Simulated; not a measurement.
## What biaxial strain −1.00 %, plane normal [111], relaxed out of plane does to BaZrO3

Take BaZrO3 in the cubic perovskite structure (space group Pm-3m, No. 221; a = 4.1806 Å) as the base. Axes: x, y, z lie along the cube axes.

One thing is altered: biaxial strain −1.00 %, plane normal [111], relaxed out of plane (Cartesian); in-plane vectors clamped, the third vector and the atoms free.

All numbers come from PBEsol/PAW, spin-orbit coupling left out. Γ-centred 8×8×8 mesh, Fermi–Dirac width 0.05 eV.

The space group goes from Pm-3m (No. 221) to R-3m (No. 166) and the shortest interatomic distance shrinks by 0.008 Å (2.090 Å → 2.082 Å). The energy rises by 2.7 meV/atom and the pressure (mean of the normal stresses, compression positive) increases by 20.6 kbar, from -0.1 kbar to 20.5 kbar. The band gap shrinks by 0.036 eV to 3.14 eV (an upper bound: an edge found on the path is not a true extremum; the base alone) and the out-of-plane strain amounts to +0.79 %. The ratio −ε⊥/ε∥ is 0.79 and the mean in-plane stress (compression positive) comes out as +3.1 GPa.

Final structure (turned so that z lies along the plane normal):

```xyz
5
Lattice="5.8532 0.0000 0.0000 2.9266 5.0690 0.0000 2.9266 -1.6897 2.4327" Properties=species:S:1:pos:R:3 pbc="T T T"
Ba     0.0000     0.0000     0.0000
Zr     2.9266     1.6897     1.2163
O      2.9266     0.0000     0.0000
O      1.4633     2.5345     0.0000
O      4.3899     2.5345     0.0000
```

No phonon test of stability was made.
